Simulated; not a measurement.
# Pressure series in NbN

The parent structure is NbN in the rock salt structure (space group Fm-3m, No. 225; a = 4.4112 Å).

Cell and atoms are relaxed at each pressure.

Computed with an electronic-structure code, r2SCAN, PAW, cutoff 500 eV, without spin-orbit coupling.

Notes on the quantities. enthalpy: H = E + PV relative to the base's energy.

```
variant                enthalpy  volume per atom
----------------  -------------  ---------------
base                          –         10.73 Å³
pressure −2 GPa   -0.13 eV/atom         10.80 Å³
pressure −1 GPa   -0.07 eV/atom         10.76 Å³
pressure 1.8 GPa  +0.12 eV/atom         10.67 Å³
pressure 4.2 GPa  +0.28 eV/atom         10.60 Å³
pressure 9 GPa    +0.59 eV/atom       (withheld)
pressure 18 GPa   +1.17 eV/atom         10.21 Å³
pressure 30 GPa   +1.93 eV/atom          9.92 Å³
pressure 45 GPa   +2.84 eV/atom          9.61 Å³
pressure 60 GPa   +3.73 eV/atom          9.35 Å³
```

### Question
Complete the table.

### Answer

- pressure 9 GPa, volume per atom: 10.45 Å³

Load acts through the strain it causes; cell and atoms are relaxed under it. Whether these cells are dynamically stable was not tested. No other phases were tried under pressure. The final runs are not spin-polarised.
